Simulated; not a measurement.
Input and output of a self-consistent single point for WSi2 (P1, 3 atoms in the cell) (unnamed code).

Level of theory: PBE (plane waves, PAW; the unnamed code).

The change in words: lattice scaled by 1.03; basis.ecutwfc: 420 eV → 250 eV. Reference geometry:
```xyz
3
Lattice="-1.6050 1.6050 3.9150 1.6050 -1.6050 3.9150 1.6050 1.6050 -3.9150" Properties=species:S:1:pos:R:3 pbc="T T T"
Si     0.0830     0.0335     5.1509
Si    -0.1312    -0.0578     2.7201
W      0.0483     0.0242    -0.0410
```

Reference input (self-consistent single point, DFT, PBE, plane waves, default PAW files): basis.ecutwfc = 420 eV; kpoints.mp_grid.grid = 8 8 10; hamiltonian.xc = pbe; hamiltonian.pseudopotentials = {kind: paw} (the program's default PAW files); scf.occupations.method = methfessel_paxton; scf.occupations.width = 0.1 eV. This run's input differs from it in these lines:

Unnamed-code input:
```diff
@@ -3,5 +3,5 @@
   lattice:
-    - [-1.60500000, 1.60500000, 3.91500000]
-    - [1.60500000, -1.60500000, 3.91500000]
-    - [1.60500000, 1.60500000, -3.91500000]
+    - [-1.65315000, 1.65315000, 4.03245000]
+    - [1.65315000, -1.65315000, 4.03245000]
+    - [1.65315000, 1.65315000, -4.03245000]
   atoms:
@@ -11,3 +11,3 @@
 basis:
-  ecutwfc: 420.0
+  ecutwfc: 250.0
 kpoints:
```

Log, with long lists cut:

```
SCF iter   1: F=—  HF=-11656.424472 eV  |F-HF|=—  |Δ(HF+E_count)|=         —  Δρ=1.24e-2  dr2=2.34e-2  ethr=1.77e-3  ⟨swp⟩=5.0  Hψ=27201  notcnv=0
all-band conjugate gradients solve this SCF's bands
preconditioner: auto → Kerker (q_TF=auto, 2.430 Å⁻¹)
SCF iter   2: F=—  HF=-11656.419489 eV  |F-HF|=—  |Δ(HF+E_count)|=   4.98e-3  S|Δr|=    0.00e0  Δρ=6.55e-3  dr2=5.89e-3  ethr=1.06e-4  ⟨swp⟩=1.2  Hψ=8004  notcnv=0
SCF iter   3: F=—  HF=-11656.417947 eV  |F-HF|=—  |Δ(HF+E_count)|=   1.54e-3  S|Δr|=    0.00e0  Δρ=6.93e-4  dr2=1.19e-4  ethr=2.68e-5  ⟨swp⟩=2.0  Hψ=6176  notcnv=0
SCF iter   4: F=—  HF=-11656.417930 eV  |F-HF|=—  |Δ(HF+E_count)|=   1.61e-5  S|Δr|=    0.00e0  Δρ=1.50e-4  dr2=8.39e-6  ethr=5.40e-7  ⟨swp⟩=3.0  Hψ=8526  notcnv=0
SCF iter   5: F=—  HF=-11656.417907 eV  |F-HF|=—  |Δ(HF+E_count)|=   2.37e-5  S|Δr|=    0.00e0  Δρ=2.44e-5  dr2=3.70e-7  ethr=3.81e-8  ⟨swp⟩=2.3  Hψ=7182  notcnv=0
SCF iter   6: F=-11656.417907 eV  HF=-11656.417907 eV  |F-HF|=2.05e-9  |Δ(HF+E_count)|=   6.32e-8  S|Δr|=    0.00e0  Δρ=4.09e-6  dr2=7.54e-9  ethr=4.55e-10  ⟨swp⟩=4.1  Hψ=16125  notcnv=0
SCF 1 converged in 6 iterations: F = -11656.417907 eV  dr2 = 7.54e-9
Stability not checked (fill_not_monotonic)
Free energy (F): -11656.417907 eV
Internal energy: -11656.418069 eV  (E = F + TS)
E sigma→0 (E₀):  -11656.417947 eV
Entropy (-TS):   0.000162 eV (0.054 meV/atom)
Fermi energy:    15.018813 eV
--- Forces (eV/Å), atoms counted from 1 ---
  atom   1  Si    -0.51267536    -0.21597788     0.79083463
  atom   2  Si     1.39079491     0.70567832    -1.66866414
  atom   3  W     -0.87812487    -0.48970519     0.87783605
--- Stress (GPa, compression-positive) ---
       -8.265827       2.063069      -2.335454
        2.063069      -7.334925      -1.222671
       -2.335453      -1.222671      -7.314581
  P = ⅓ Tr σ = -7.6384 GPa (-76.384 kbar)
  The stress holds the Pulay correction. Without it, at fixed plane waves, as pw.x and ABINIT print it: P = -23.3622 GPa
```

The run converged in 6 iterations. Against the reference run the free energy rises by 215 meV/atom, the pressure goes from 9.69 to -7.64 GPa and the largest force goes from 3.247 to 2.284 eV/Å.

The starting cell has typed, rounded lattice constants, without a prior relaxation at this level. Its atoms were displaced at random from the sites of space group no. 139. For this run, on top of that: lattice scaled by 1.03. Spin polarisation is off. Forces in this geometry exceed 1 eV/Å. The unnamed code's pressure includes its estimate of the finite-basis (Pulay) stress. Without the estimate this run gives -23.36 GPa. The cutoff lies below the one recommended for these files.
